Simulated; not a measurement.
**P, response to strain**

Start from P in the black-P type structure (space group Cmce, No. 64; a = 3.302 Å, b = 10.691 Å, c = 4.467 Å; layered, stacked along the Cartesian y axis). Axes: x, y, z lie along a, b, c of the conventional cell.

Strains are applied to the cell and any free atomic positions relax; under biaxial strain the out-of-plane vector relaxes too.

Method: r2SCAN+rVV10, no SOC.

Candidates:
(a) biaxial strain −0.56 %, plane normal [001]
(b) isotropic strain +1.08 %
(c) tensor shear ε_yz = +0.69 %

Base values:

The pressure comes out as 0.0 GPa.

Notes on the quantities. pressure: mean of the normal stresses.

Task: Order them by pressure, highest first.

Result: (a) biaxial strain −0.56 %, plane normal [001] (0.5 GPa), (c) tensor shear ε_yz = +0.69 % (0.01 GPa), (b) isotropic strain +1.08 % (-1.35 GPa)

Relaxations started from symmetric cells, and stability against distortions was not tested.
